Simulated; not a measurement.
Rock-salt CeN, treated with PBE (PAW).

Run with plane-wave cutoff 520 eV, spin-polarised with parallel moments, scalar-relativistic PAW data made under PBE.

Computed at the level's own relaxed cell.

Question: Estimate the equilibrium volume per atom and lattice parameter a that the calculation returns.

Answer: 
* **equilibrium volume per atom**: 16.12 Å³/atom
* **lattice parameter a**: 5.052 Å

Note: the magnetic order was assumed, not searched for or taken from measurement; the 4f shell is treated without U or exact exchange, so its levels and filling can be wrong; the moments ended far under their starting size, a low-moment state that need not be the lowest.

Spin–orbit coupling is not included.

Cost on a shared machine: very roughly 8 core-minutes.

The program is a code for electronic structure.
